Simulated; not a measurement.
A 48-atom cell of B on the Si site in TiSi2 (Fddd), charge 0, off equilibrium (a step of a relaxation). The numbers are results of PBE, PAW (plane waves to 420 eV), not measurements. 4×5×4 shifted k-points, no spin polarisation. The relaxation began from host sites. No random moves were made, so the site's symmetry is held.

```
48
Lattice="9.610 0.000 0.000 0.000 8.265 0.000 0.000 0.000 8.567" Properties=species:S:1:pos:R:3 pbc="T T T"
Ti     0.000     0.000     4.283
Ti     0.000     4.132     0.000
Ti     1.201     2.066     6.425
Ti     1.201     6.198     2.142
Ti     2.402     0.000     0.000
Ti     2.402     4.132     4.283
Ti     3.604     2.066     2.142
Ti     3.604     6.198     6.425
B      0.000     1.348     0.000
Si     0.000     2.785     4.283
Si     0.000     5.480     4.283
Si     0.000     6.917     0.000
Si     1.201     0.718     2.142
Si     1.201     3.414     2.142
Si     1.201     4.851     6.425
Si     1.201     7.546     6.425
Si     2.402     1.348     4.283
Si     2.402     2.785     0.000
Si     2.402     5.480     0.000
Si     2.402     6.917     4.283
Si     3.604     0.718     6.425
Si     3.604     3.414     6.425
Si     3.604     4.851     2.142
Si     3.604     7.546     2.142
Ti     4.805     0.000     4.283
Ti     4.805     4.132     0.000
Ti     6.006     2.066     6.425
Ti     6.006     6.198     2.142
Ti     7.208     0.000     0.000
Ti     7.208     4.132     4.283
Ti     8.409     2.066     2.142
Ti     8.409     6.198     6.425
Si     4.805     1.348     0.000
Si     4.805     2.785     4.283
Si     4.805     5.480     4.283
Si     4.805     6.917     0.000
Si     6.006     0.718     2.142
Si     6.006     3.414     2.142
Si     6.006     4.851     6.425
Si     6.006     7.546     6.425
Si     7.208     1.348     4.283
Si     7.208     2.785     0.000
Si     7.208     5.480     0.000
Si     7.208     6.917     4.283
Si     8.409     0.718     6.425
Si     8.409     3.414     6.425
Si     8.409     4.851     2.142
Si     8.409     7.546     2.142
```

**Question.** Which atoms (counted from 1) feel the largest forces, and how much energy is released by the end of this relaxation?

**Answer.** 
| atom | Fx | Fy | Fz | size (eV/Å) |
|---|---|---|---|---|
| Ti3 | -0.44 | -0.30 | 0.74 | 0.91 |
| Ti31 | 0.44 | -0.30 | -0.74 | 0.91 |
| Si13 | -0.41 | 0.22 | -0.70 | 0.84 |
| Si45 | 0.41 | 0.22 | 0.70 | 0.84 |
| Si12 | 0.00 | 0.54 | 0.00 | 0.54 |
| Ti2 | 0.00 | -0.44 | 0.00 | 0.44 |
Relaxation lowers the energy by 0.28 eV.
